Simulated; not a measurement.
Structures of equal composition on the (111) surface of silicon (Si plane on top): (√3x√3)R30° Al adatom at H3; (√3x√3)R30° Al adatom at T4. The slabs share one bottom face, and each structure is named by its start. These are constructed structures in small cells; real faces may alloy, dewet or reconstruct in larger ones, and not all known structures of the face are among them. Slabs of about 13 Å, Fermi-Dirac smearing of 0.025 eV. Bottom of the slabs: H caps. Relaxed from the named starts with such symmetry as they have, on meshes of like density; energies extrapolated to zero smearing; spin only where a row says so; no spin-orbit coupling, no U. Brackets mark spin-polarised runs, whose order is one that fits the cell. Where a second, spin-polarised start was run, the lower counts.

The numbers are results of PBE (plane waves to 420 eV, PAW), not measurements.

Question: Order them by energy per 1x1 cell (lowest first) at the level PBE.

Answer: (√3x√3)R30° Al adatom at T4 (0.000 eV), (√3x√3)R30° Al adatom at H3 (0.108 eV)
